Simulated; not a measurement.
Base system: AgCl in the rock salt structure (space group Fm-3m, No. 225).

```
AgCl
1.0
    0.00000     2.72373     2.72373
    2.72373     0.00000     2.72373
    2.72373     2.72373     0.00000
Cl Ag
1 1
Cartesian
  0.00000   0.00000   0.00000
  2.72373   2.72373   2.72373
```

Cartesian axes are those of the cell as printed.

The values are results of PBEsol, no spin-orbit coupling, not measurements.

For the base:

Band gap (indirect): 0.72 eV
Shortest interatomic distance: 2.724 Å

Now apply this change: the symmetric strain tensor [0.0059 -0.0021 -0.0011; -0.0021 0.0072 0.0136; -0.0011 0.0136 -0.0066], atoms relaxed at fixed cell.

**Question.** What does the calculation give for the indirect band gap after the change?

**Answer.** The indirect band gap falls from 0.72 eV to 0.66 eV.

**Question.** Estimate the effect on the shortest interatomic distance.

**Answer.** The shortest interatomic distance drops by 0.018 Å (2.724 Å → 2.706 Å).

**Question.** What happens to the stress?

**Answer.** The stress (xx, yy, zz, yz, xz, xy; compression positive) comes out as (-0.46, -0.48, -0.09, -0.14, 0.01, 0.02) GPa.

Whether these cells are dynamically stable was not tested.
